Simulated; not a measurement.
Reference: Mg₂Si (Fm-3m), r2SCAN with spin-orbit coupling, rigid bands (plane waves, PAW); axes and stresses refer to this cell.

```
CELL_PARAMETERS angstrom
      0.00000     3.16898     3.16898
      3.16898     0.00000     3.16898
      3.16898     3.16898     0.00000
ATOMIC_POSITIONS crystal
  Mg 0.25000 0.25000 0.25000
  Mg 0.75000 0.75000 0.75000
  Si 0.00000 0.00000 0.00000
```

The electron conductivity mass is 0.29 mₑ. The band gap comes out as 0.44 eV and the Seebeck coefficient, n-type 1e19 cm⁻³ comes out as -239 μV/K.

Task: Change: uniaxial stress zz = -2 GPa (compression positive). What happens to electron conductivity mass, band gap, Seebeck coefficient, n-type 1e19 cm⁻³?

Result: electron conductivity mass goes up to 0.30 mₑ; band gap drops to 0.39 eV; Seebeck coefficient, n-type 1e19 cm⁻³ decreases in size to -223 μV/K.

Task: Change: uniaxial stress zz = 1 GPa (compression positive). What happens to electron conductivity mass, band gap, Seebeck coefficient, n-type 1e19 cm⁻³?

Result: electron conductivity mass moves little, to 0.29 mₑ; band gap falls to 0.38 eV; Seebeck coefficient, n-type 1e19 cm⁻³ drops in size to -228 μV/K.

Masses are for dilute carriers at 300 K, harmonic means over directions unless an axis is named. Seebeck coefficients are for the stated density at 300 K, with one relaxation time for all states and whether or not that doping can be reached. Stresses and pressures are the targets of the relaxation.  The structure type is held under load, also where the real crystal would transform.
